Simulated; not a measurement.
## BaZrO3: response to strain

Consider BaZrO3 in the cubic perovskite structure (space group Pm-3m, No. 221; a = 4.2272 Å).

Strains are applied to the cell and any free atomic positions relax.

Computed with PBE (PAW, spin-orbit coupling left out).

Notes on the quantities. energy relative to the base: free energy F.

```csv
change,band gap,pressure,energy relative to the base
base,3.18 eV,0.01 GPa,0 meV/atom
isotropic strain +0.60 %,3.14 eV,-2.57 GPa,+2.2 meV/atom
isotropic strain +1.20 %,3.09 eV,-4.94 GPa,+8.7 meV/atom
isotropic strain +1.80 %,3.05 eV,-7.11 GPa,+19 meV/atom
isotropic strain +2.40 %,3.00 eV,-9.09 GPa,+34 meV/atom
isotropic strain +3.00 %,2.96 eV,-10.90 GPa,+52 meV/atom
```

No phonon test of stability was made.
